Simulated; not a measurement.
A junction of BeTe and ZnSe (zinc blende or diamond type) with the (110) plane, the lattice of BeTe, plain interfaces has a valence offset of -0.69 eV and a conduction offset of -1.12 eV (ZnSe less BeTe; cell of 7/7 layers).

Plane-wave PAW runs of the program at 420 eV without spin–orbit coupling: superlattices relaxed at PBE give the line-up of the potential, and HSE06 the edges of the strained bulks, on coarser meshes and at the points of PBE's edges. Conduction edges are the lowest valleys, and lattices are PBE's, which mostly lie over measured ones. Materials are held in the type named, stable or not, and perovskites are cubic and untilted by symmetry.

The pair is picked from cases where an offset moves by 0.05 eV or more; larger jumps than 0.2 eV per 1 % of strain, or 0.6 eV, are left out as doubtful line-ups.

### Question
How do they change on going to the lattice of GaAs, all else kept?

### Answer
The valence offset moves by -0.12 eV to -0.81 eV, and the conduction offset moves by -0.09 eV to -1.21 eV. PBE's cubic lattice constant goes from 5.66 Å (BeTe) to 5.74 Å (GaAs), a clearly larger step than between the measured lattices, so the shifts on real substrates should be smaller.
